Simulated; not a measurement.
Consider this model of liquid or glassy (it is in mid-quench) silicon nitride (Si30N40). The frame is taken from the quench, at a set temperature of 1485 K (mean kinetic temperature of the ramp that ends there 1454 K), run with the CHGNet potential and a short-range wall. N atoms were pushed apart under 1.9 Å during the dynamics, to hinder bonds among them. The volume is set by the preparation, not predicted. It is a model cell: composition and starting density were chosen by hand, and all elements were melted together. The stretch lasted under a few ps.

```
CELL_PARAMETERS angstrom
      9.26288     0.00000     0.00000
      0.00000     9.26288     0.00000
      0.00000     0.00000     9.26288
ATOMIC_POSITIONS crystal
  Si 0.94228 0.62894 0.07611
  Si 0.87344 0.72754 0.63171
  Si 0.74585 0.03359 0.44597
  Si 0.30369 0.18335 0.71916
  Si 0.34515 0.05186 0.17845
  Si 0.81028 0.38955 0.54055
  Si 0.50374 0.26276 0.48272
  Si 0.76616 0.95255 0.82578
  Si 0.96497 0.20320 0.77093
  Si 0.22675 0.57977 0.27136
  Si 0.46785 0.63615 0.11646
  Si 0.97941 0.54636 0.39075
  Si 0.24030 0.43850 0.52044
  Si 0.83715 0.37074 0.89017
  Si 0.00278 0.19789 0.38430
  Si 0.13639 0.86669 0.36392
  Si 0.74432 0.77425 0.31956
  Si 0.67757 0.65167 0.89155
  Si 0.65486 0.11571 0.00231
  Si 0.03769 0.01437 0.63750
  Si 0.40169 0.28045 0.06765
  Si 0.52090 0.57963 0.41464
  Si 0.41937 0.89958 0.90022
  Si 0.15745 0.69527 0.78182
  Si 0.54570 0.40472 0.88508
  Si 0.08007 0.31499 0.10236
  Si 0.43075 0.93461 0.53396
  Si 0.89697 0.01357 0.15769
  Si 0.39183 0.62282 0.70628
  Si 0.15157 0.83451 0.05879
  N  0.56367 0.54665 0.78193
  N  0.55399 0.07647 0.48917
  N  0.35242 0.50632 0.39180
  N  0.28865 0.71312 0.16501
  N  0.50216 0.15158 0.14835
  N  0.29757 0.96387 0.02526
  N  0.08392 0.49578 0.15228
  N  0.98456 0.28157 0.93237
  N  0.79839 0.86323 0.48143
  N  0.59031 0.67013 0.28091
  N  0.82544 0.33527 0.70815
  N  0.81435 0.01799 0.99103
  N  0.40622 0.28398 0.87577
  N  0.04065 0.88311 0.19604
  N  0.33971 0.30293 0.57230
  N  0.68325 0.30138 0.96124
  N  0.04308 0.79757 0.67815
  N  0.47870 0.46520 0.06697
  N  0.57241 0.01545 0.86861
  N  0.72916 0.97172 0.26186
  N  0.62111 0.40363 0.48663
  N  0.37393 0.00547 0.68911
  N  0.83340 0.55298 0.95781
  N  0.32797 0.75437 0.80455
  N  0.77739 0.77775 0.78040
  N  0.00907 0.17365 0.20413
  N  0.13188 0.14374 0.76374
  N  0.87016 0.06029 0.71622
  N  0.85593 0.58111 0.52396
  N  0.84871 0.63950 0.24233
  N  0.31309 0.96582 0.33710
  N  0.11758 0.68549 0.38615
  N  0.05675 0.74000 0.94022
  N  0.82636 0.21246 0.42315
  N  0.48510 0.71637 0.55986
  N  0.24652 0.22359 0.16078
  N  0.06466 0.38555 0.46979
  N  0.21720 0.52400 0.68651
  N  0.09047 0.04996 0.47578
  N  0.54785 0.75417 0.99111
```

Computed with PBE, scalar-relativistic without spin-orbit coupling (plane waves to 420 eV, PAW). Sampling: the zone centre alone; Fermi-Dirac width 0.1 eV; no spin polarisation.

### Question
What static pressure (without the ions' kinetic part) does the frame have on this sampling and cutoff?

### Answer
-2.04 GPa

### Question
Predict the force on each atom.

### Answer

```tsv
atom	Fx	Fy	Fz
Si1	2.19	-0.30	1.54
Si2	-0.29	3.99	-1.54
Si3	-2.56	2.41	-1.98
Si4	3.61	-0.72	1.56
Si5	-0.19	1.11	1.40
Si6	-3.05	-1.14	-1.05
Si7	0.17	-1.85	0.86
Si8	-2.41	0.26	0.47
Si9	-0.85	2.78	1.20
Si10	-0.66	2.03	-1.72
Si11	0.49	3.84	0.38
Si12	0.18	3.99	-2.13
Si13	-2.09	0.69	1.82
Si14	-2.60	3.80	1.90
Si15	1.71	0.24	0.71
Si16	1.58	3.49	-1.25
Si17	-0.60	1.54	-1.16
Si18	-0.13	3.12	-0.52
Si19	-3.67	1.16	1.64
Si20	1.30	-5.03	3.28
Si21	-0.77	2.78	-0.06
Si22	0.53	0.27	3.98
Si23	2.28	-0.65	-1.86
Si24	-1.74	0.58	-0.68
Si25	-2.41	-2.41	3.08
Si26	1.06	-3.62	-0.13
Si27	-0.64	-0.40	-1.75
Si28	-0.16	0.19	1.25
Si29	3.69	-0.12	-1.62
Si30	4.76	-0.11	1.89
N31	0.07	0.24	-1.13
N32	2.18	1.52	-0.36
N33	-1.42	-0.43	-2.38
N34	1.68	-1.29	-1.59
N35	2.70	-1.33	-1.31
N36	-1.56	-2.00	-1.57
N37	-0.37	-0.42	0.69
N38	1.22	1.84	2.93
N39	1.30	-3.78	2.86
N40	-1.65	0.51	-1.20
N41	2.57	-0.38	2.18
N42	1.54	0.28	1.76
N43	-2.23	-1.32	-1.98
N44	-1.12	1.38	-0.31
N45	2.47	-4.11	0.43
N46	0.65	-1.11	-0.69
N47	-0.02	2.04	-2.71
N48	-0.92	-2.26	-0.50
N49	2.26	-0.81	0.17
N50	2.85	-0.45	-1.32
N51	-0.95	1.58	-0.79
N52	-1.73	0.77	0.79
N53	-2.80	-1.63	-2.44
N54	-0.88	1.17	2.17
N55	-1.88	-1.74	0.73
N56	-3.51	-0.93	-0.20
N57	-0.42	-1.94	-3.14
N58	0.43	-1.90	-1.64
N59	-0.43	-2.51	0.77
N60	3.47	-0.55	-0.01
N61	-0.27	-2.42	2.67
N62	-0.60	-2.47	1.10
N63	-0.69	-1.90	1.71
N64	-0.32	0.73	2.46
N65	-1.11	0.08	-0.57
N66	0.95	3.13	-2.13
N67	-1.18	-0.84	-2.82
N68	1.52	2.92	1.06
N69	-1.09	-0.73	-3.20
N70	0.57	-0.88	-0.01
```
(forces in eV/Å)
